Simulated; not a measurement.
Data:

```
GaN
1.0
    0.00000     2.27425     2.30836
    2.27425     0.00000     2.30836
    2.27425     2.27425     0.00000
Ga N
1 1
Cartesian
  0.00000   0.00000   0.00000
  1.13713   1.13713   1.15418
```

No spin polarisation.

Calculations: unnamed code, PBE, PAW, cutoff 420 eV, no SOC. k-mesh 12×12×12 (Γ-centred); smearing 0.05 eV (Fermi–Dirac).

Q: Predict the band gap and valence-band top at Γ.

A: The band gap is 1.42 eV and the valence-band top at Γ (three highest levels, from the VBM) is 0.00, 0.00, -0.07 eV.

The cells carry an imposed strain or load. Whether these cells are dynamically stable was not tested. The cell was made from GaN in the zinc blende structure (space group F-43m, No. 216) by this change: uniaxial strain ε_zz = +1.50 %. This is not the structure that GaN has at room temperature and ambient pressure.
